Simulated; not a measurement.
# Effect of uniaxial strain ε_zz = −3.00 % on GaP

Consider GaP in the zinc blende structure (space group F-43m, No. 216; a = 5.4386 Å). Axes: x, y, z lie along the cube axes.

Modification: the cell is compressed by 3.00 % along z with no lateral relaxation, atoms relaxed at fixed cell.

Computed with PBEsol, no spin-orbit coupling. Settings: 11×11×11 k-points, 0.05 eV Fermi–Dirac smearing.

* **Volume per atom**: 19.50 Å³ (base 20.11 Å³)
* **Space group**: I-4m2 (No. 119) (base F-43m (No. 216))
* **Shortest interatomic distance**: 2.332 Å (base 2.355 Å)
* **Energy relative to the base (free energy F)**: +7.8 meV/atom
* **Pressure (mean of the normal stresses, compression positive)**: 2.74 GPa (base 0.00 GPa)
* **Band gap**: 1.11 eV (base 1.45 eV)
* **Gap character**: indirect, Γ → Γ–M (87 % along)
* **Smallest direct gap**: 1.93 eV (base 1.80 eV)
* **Electron mass**: 1.1 mₑ along k, 0.23 mₑ across (off the special points) (base 1.2 mₑ along k, 0.23 mₑ across (off the special points))
* **Hole mass**: 0.12 mₑ along z, 0.34 mₑ across (at Γ)
* **Valence-band top at Γ (three highest levels, from the VBM)**: 0.00, -0.17, -0.17 eV (base 0.00, 0.00, 0.00 eV)
* **Stress (xx, yy, zz, yz, xz, xy; compression positive)**: (2.03, 2.03, 4.17, 0.00, 0.00, 0.00) GPa

Masses are band curvatures over ±0.01 Å⁻¹ around the edge. Along k means along the line from Γ to the band edge. No phonon test of stability was made. k-point labels follow each cell's own Brillouin zone.
